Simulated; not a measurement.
The parent structure is SrTe in the rock salt structure (space group Fm-3m, No. 225).

```
CELL_PARAMETERS angstrom
      0.00000     3.30333     3.30333
      3.30333     0.00000     3.30333
      3.30333     3.30333     0.00000
ATOMIC_POSITIONS crystal
  Sr 0.00000 0.00000 0.00000
  Te 0.50000 0.50000 0.50000
```

Levels (PAW): PBEsol (420 eV, without spin-orbit coupling); HSE06+SOC (420 eV, noncollinear with spin-orbit coupling).

The geometry is relaxed with PBEsol.

| Property | Result |
|---|---|
| PBEsol lowest conduction level above the VBM at special points | X 1.57 eV; U 2.71 eV; K 2.71 eV; Γ 2.82 eV |
| PBEsol valence-band top at Γ | 0.00, 0.00, 0.00 eV |

**Question.** Predict the lowest conduction level above the VBM at special points and valence-band top at Γ from HSE06+SOC.

**Answer.** The lowest conduction level above the VBM at special points goes from X 1.57 eV; U 2.71 eV; K 2.71 eV; Γ 2.82 eV to X 2.07 eV; U 3.27 eV; K 3.27 eV; Γ 3.52 eV; the valence-band top at Γ (three highest Kramers pairs, from the VBM) goes from 0.00, 0.00, 0.00 eV to 0.00, 0.00, -0.95 eV. The threefold valence maximum splits by Δso ≈ 0.95 eV.

Single points use the geometry relaxed with PBEsol. HSE06 gaps are upper bounds (no full band path). Differences between runs with and without spin-orbit coupling are approximate. With Te present, leaving out spin-orbit coupling can change the band edges. The levels and masses belong to the bands next to the band gap. Stability against distortions was not tested.
